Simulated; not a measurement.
A structure of (Ga,In)2O3 alloy cell Ga5In3O12 (beta-gallia start) off equilibrium:

```
CELL_PARAMETERS angstrom
      0.00000    -6.39714     0.00000
     12.49797     0.00000    -3.00317
     -0.00718     0.00000     6.16368
ATOMIC_POSITIONS crystal
  Ga 0.00000 0.08407 0.78588
  Ga 0.50000 0.08407 0.78588
  Ga 0.25000 0.59514 0.80286
  Ga 0.75000 0.59514 0.80286
  In 0.00000 0.89404 0.18520
  In 0.50000 0.89404 0.18520
  In 0.25000 0.41144 0.20534
  In 0.75000 0.41144 0.20534
  Ga 0.00000 0.66008 0.31809
  Ga 0.50000 0.66008 0.31809
  In 0.25000 0.15968 0.31707
  In 0.75000 0.15968 0.31707
  Ga 0.00000 0.34784 0.69259
  Ga 0.50000 0.34784 0.69259
  Ga 0.25000 0.83430 0.67290
  Ga 0.75000 0.83430 0.67290
  O  0.00000 0.16368 0.08194
  O  0.50000 0.16368 0.08194
  O  0.25000 0.66709 0.11301
  O  0.75000 0.66709 0.11301
  O  0.00000 0.82889 0.85422
  O  0.50000 0.82889 0.85422
  O  0.25000 0.34079 0.87479
  O  0.75000 0.34079 0.87479
  O  0.00000 0.17602 0.58217
  O  0.50000 0.17602 0.58217
  O  0.25000 0.67130 0.56875
  O  0.75000 0.67130 0.56875
  O  0.00000 0.81592 0.44295
  O  0.50000 0.81592 0.44295
  O  0.25000 0.33406 0.46530
  O  0.75000 0.33406 0.46530
  O  0.00000 0.51139 0.27776
  O  0.50000 0.51139 0.27776
  O  0.25000 0.99333 0.25652
  O  0.75000 0.99333 0.25652
  O  0.00000 0.51131 0.76293
  O  0.50000 0.51131 0.76293
  O  0.25000 0.99963 0.73973
  O  0.75000 0.99963 0.73973
```

The numbers are results of PBE (plane waves to 420 eV, PAW), not measurements. No spin–orbit coupling. Its k-point mesh 4×2×4, Fermi–Dirac width 0.01 eV.

What forces act on the atoms (eV/Å, in the order given), and what is the pressure?


```
atom      Fx     Fy      Fz
----  ------  -----  ------
Ga1   -0.089  0.000  -0.042
Ga2   -0.089  0.000  -0.042
Ga3   -0.130  0.000  -0.082
Ga4   -0.130  0.000  -0.082
In5    0.120  0.000   0.142
In6    0.120  0.000   0.142
In7    0.269  0.000   0.036
In8    0.269  0.000   0.036
Ga9    0.068  0.000   0.139
Ga10   0.068  0.000   0.139
In11  -0.121  0.000   0.083
In12  -0.121  0.000   0.083
Ga13  -0.052  0.000   0.090
Ga14  -0.052  0.000   0.090
Ga15   0.006  0.000  -0.051
Ga16   0.006  0.000  -0.051
O17    0.241  0.000   0.209
O18    0.241  0.000   0.209
O19    0.102  0.000  -0.035
O20    0.102  0.000  -0.035
O21   -0.055  0.000   0.036
O22   -0.055  0.000   0.036
O23   -0.012  0.000   0.009
O24   -0.012  0.000   0.009
O25    0.086  0.000  -0.136
O26    0.086  0.000  -0.136
O27    0.077  0.000  -0.011
O28    0.077  0.000  -0.011
O29   -0.011  0.000  -0.119
O30   -0.011  0.000  -0.119
O31   -0.115  0.000  -0.246
O32   -0.115  0.000  -0.246
O33   -0.282  0.000  -0.035
O34   -0.282  0.000  -0.035
O35   -0.142  0.000   0.058
O36   -0.142  0.000   0.058
O37    0.001  0.000   0.003
O38    0.001  0.000   0.003
O39    0.042  0.000  -0.048
O40    0.042  0.000  -0.048
```

Pressure: -0.60 GPa.
